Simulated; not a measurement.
Consider CsSnI3 in the cubic perovskite structure (space group Pm-3m, No. 221; a = 6.271 Å). Axes: x, y, z lie along the cube axes.

(Cell as relaxed with PBE.)

Levels (PAW): PBE (420 eV, no spin-orbit coupling); PBEsol (420 eV, no spin-orbit coupling).

Each level relaxes its own structure. The PBE base cell kept a residual pressure of 0.11 GPa, against 0.003 GPa for PBEsol, so its volume is slightly too small. The load's mean pressure is only 0.17 GPa, so the step from base to loaded cell clearly understates how much PBE's volume and band gap shrink, and neither change should be compared with PBEsol's.

| base | PBE | PBEsol |
|---|---|---|
| volume per atom | 49.33 Å³ | 46.08 Å³ |
| lattice parameter a | 627.1 pm | 613.0 pm |
| band gap | 0.45 eV | 0.10 eV |

Perturbation: uniaxial stress, 0.5 GPa compression along x, with the cell and atoms free to relax against it.

```json
[
 {"quantity": "volume per atom", "PBE": "49.17 Å³", "PBEsol": "45.68 Å³"},
 {"quantity": "band gap", "PBE": "0.40 eV", "PBEsol": "zero"},
 {"quantity": "energy relative to the base (free energy F)", "PBE": "+0.9 meV/atom", "PBEsol": "+0.8 meV/atom"}
]
```

PBE's volume per atom lies 3.49 Å³ above PBEsol's (7.6 %); they disagree on the band gap. Neither level is exact; PBEsol is the comparison here, not a measurement.

With I present, leaving out spin-orbit coupling can change the band edges. Load acts through the strain it causes; cell and atoms are relaxed under it. Stability under load was not tested beyond the relaxation. All final runs are without spin polarisation. Many cubic perovskites are stable only at high temperature; tilts and polar distortions were not tested. Gaps under 0.05 eV, about the width of the smearing, are given as zero. A zero or small gap of CsSnI3 can be the functional's error rather than a property of the material.
